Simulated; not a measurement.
The parent structure is SrTiO3 in the cubic perovskite structure (space group Pm-3m, No. 221; a = 3.8911 Å).

Now apply this change: cell and atoms relaxed at a pressure of 7 GPa.

Levels (PAW): PBEsol (420 eV, without spin-orbit coupling); PBEsol+SOC (420 eV, noncollinear with spin-orbit coupling).

The geometry is relaxed with PBEsol.

PBEsol smallest direct gap: 2.23 eV
PBEsol band gap: 1.91 eV

Question: What electron masses does PBEsol+SOC give along [100], and how does going to it change the smallest direct gap and band gap?

Answer: The electron mass (degenerate bands, along [100]) comes out as 0.36, 0.96 mₑ (at Γ); the smallest direct gap decreases by 0.03 eV (2.23 eV → 2.20 eV); the band gap decreases by 0.015 eV, from 1.91 eV to 1.90 eV.

Single points use the geometry relaxed with PBEsol. The spin-orbit shifts are approximate. Load acts through the strain it causes; cell and atoms are relaxed under it. Effective masses come from finite differences of ±0.01 Å⁻¹. No phonon test of stability was made. Competing high-pressure phases were not computed. The runs without spin-orbit coupling are not spin-polarised. Many cubic perovskites are stable only at high temperature; tilts and polar distortions were not tested.
